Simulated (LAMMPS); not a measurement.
Size series of Si (diamond structure), shape wire, axis or normal [110], heated in steps at 2.5e+12 K/s, fast enough to overshoot.

Computed with classical MD, pair style meam/spline, file Si_2.meam.spline (LAMMPS).

| atoms | melting temperature |
|---|---|
| 136 | no sharp melting: crystalline order is almost gone by 1113 K, and the disordered wire starts to flow at about 1340 K |
| 472 | about 1750 K (steps of 51 K) |
| 1048 | about 1850 K (steps of 51 K) |
